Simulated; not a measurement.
The parent structure is ZnTe in the zinc blende structure (space group F-43m, No. 216).

```xyz
2
Lattice="0.0000 3.0329 3.0329 3.0329 0.0000 3.0329 3.0329 3.0329 0.0000" Properties=species:S:1:pos:R:3 pbc="T T T"
Te     4.5494     4.5494     4.5494
Zn     0.0000     0.0000     0.0000
```

Cartesian axes are those of the cell as printed.

Level of theory: PBEsol, no spin-orbit coupling, earlier PAW set.

Strains are applied to the cell and any free atomic positions relax; under biaxial strain the out-of-plane vector relaxes too.

One change was made to it. Results:

```json
[
 {"quantity": "band gap", "base": "1.23 eV", "after": "1.29 eV"},
 {"quantity": "electron mass (principal values)", "base": "0.083 mₑ (at Γ)", "after": "0.088 mₑ (at Γ)"},
 {"quantity": "energy relative to the base (free energy F)", "base": "0 meV/atom", "after": "+4.7 meV/atom"},
 {"quantity": "valence-band top at Γ (three highest levels, from the VBM)", "base": "0.00, 0.00, 0.00 eV", "after": "0.00, -0.10, -0.10 eV"}
]
```

Problem. Which of these changes matches the shifts?
A) tensor shear ε_yz = +0.73 %
B) biaxial strain −2.35 %, plane normal [111], relaxed out of plane
C) biaxial strain −2.08 %, plane normal [110], relaxed out of plane
D) uniaxial strain ε_xx = −2.72 %

Solution. D, uniaxial strain ε_xx = −2.72 %. For comparison, the electron mass in the other runs: tensor shear ε_yz = +0.73 % gives 0.081, 0.083, 0.085 mₑ (at Γ); biaxial strain −2.35 %, plane normal [111], relaxed out of plane gives 0.079, 0.095, 0.095 mₑ (at Γ); biaxial strain −2.08 %, plane normal [110], relaxed out of plane gives 0.082, 0.088, 0.095 mₑ (at Γ).

With Te present, leaving out spin-orbit coupling can change the band edges. Masses are band curvatures over ±0.01 Å⁻¹ around the edge. Whether these cells are dynamically stable was not tested.
